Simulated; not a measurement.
Effect of biaxial strain −1.06 %, plane normal [001], relaxed out of plane on GaAgS2

Base system: GaAgS$_{2}$ in the chalcopyrite structure (space group I-42d, No. 122; a = 5.651 Å, c = 10.499 Å). Axes: x, y, z lie along a, b, c of the conventional cell.

Modification: biaxial strain −1.06 %, plane normal [001], relaxed out of plane (Cartesian); in-plane vectors clamped, the third vector and the atoms free.

Method: PBEsol, spin-orbit coupling left out. Γ-centred 8×8×8 mesh, Fermi–Dirac width 0.05 eV.

Volume per atom: 20.83 Å³ (base 20.96 Å³)
Space group: I-42d (No. 122) (base I-42d (No. 122))
Energy relative to the base (free energy F): +1.0 meV/atom
Pressure (mean of the normal stresses, compression positive): 0.50 GPa (base 0.00 GPa)
Band gap: 0.93 eV (base 0.93 eV)
Gap character: direct at Γ (base direct at Γ)
Width of the top valence band: 0.87 eV (base 0.91 eV)
Electron mass: 0.12 mₑ out of plane, 0.14 mₑ in plane (at Γ) (base 0.12 mₑ along c, 0.14 mₑ across (at Γ))
Hole mass: 0.14 mₑ out of plane, 1.0 mₑ in plane (at Γ) (base 0.14 mₑ along c, 1.1 mₑ across (at Γ))
Valence-band top at Γ (three highest levels, from the VBM): 0.00, -0.22, -0.22 eV (base 0.00, -0.26, -0.26 eV)
Out-of-plane strain: +1.53 %
Ratio −ε⊥/ε∥: 1.45
Mean in-plane stress (compression positive): +0.7 GPa

Cost of the whole job for the changed cell (relaxation, final SCF and bands): about 2.4 core-minutes (a rough figure).

Masses are band curvatures over ±0.01 Å⁻¹ around the edge. Stability against distortions was not tested.
